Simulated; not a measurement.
Defect: Br vacancy in RbBr (Fm-3m), charge state +1. Calculation: PBE, PAW (plane waves to 420 eV).

64-site cell at the relaxed PBE lattice, the Γ point alone, smearing 0.01 eV, spin-restricted, no finite-size correction. Static, classical nuclei. The charge state is imposed; whether it is stable for some Fermi level was not computed. Forms of the defect that were not tried may lie lower.

Barriers: single points on a 2×2×2 k-point mesh shifted by half a step at the bands' geometries.

The step: one Br atom jumps into the vacancy from a nearby Br site. Atoms about the jump, Cartesian Å from the middle of the jump, before and after:

```csv
atom,x0,y0,z0,x1,y1,z1
Br1,0.00,-1.68,-1.68,0.00,1.68,1.68
Rb2,0.00,-1.96,1.76,0.00,-1.76,1.96
Rb3,0.00,1.76,-1.96,0.00,1.96,-1.76
```

**Question.** Predict the transition state.

**Answer.** 
```csv
atom,x,y,z
Br1,-0.10,0.00,0.00
Rb2,-0.01,-2.22,2.22
Rb3,-0.01,2.23,-2.22
```
It lies 0.60 eV above the start and 0.60 eV above the end. The saddle point's order was not checked, and it lies on a symmetry element of the cell, where a band can be held. Symmetry-equivalent saddle points exist between the same ends.
